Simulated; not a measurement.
Band offset of BeTe/ZnSe (001) on Ge by the potential line-up, from a (001) superlattice of 6 double layers of BeTe and 6 of ZnSe (both in the zinc blende type), in-plane lattice that of Ge; the last plane of ZnSe is replaced by that of BeTe, so both interfaces are alike; the cell holds Be6Te7Zn6Se5. Offsets are the edge of ZnSe less that of BeTe.

Values marked by level come from PBE (plane waves to 420 eV, PAW); HSE06 (plane waves to 420 eV, PAW). Geometries and values that name no level are of the first. No spin–orbit coupling; with elements this heavy it can move edges by tenths of an eV. Its k-point mesh 6×6×1, Fermi–Dirac width 0.01 eV. HSE06 ran on meshes of its own (5×5×4); its edges and gaps are taken over the mesh and over extra points off it, mostly where PBE has its edges.

| quantity (eV) | BeTe | ZnSe |
|---|---|---|
| valence edge over the bulk's mean potential (HSE06) | 0.435 | 0.727 |
| conduction edge over the same (HSE06) | 2.946 | 2.928 |

In the superlattice the mean electrostatic potential energy in ZnSe lies -1.030 eV against that in BeTe (PBE).

Work out the offsets and the type of alignment.

Valence: 0.727 − (0.435) + (-1.030) = -0.738 eV. Conduction: 2.928 − (2.946) + (-1.030) = -1.048 eV. The junction is type II (staggered).
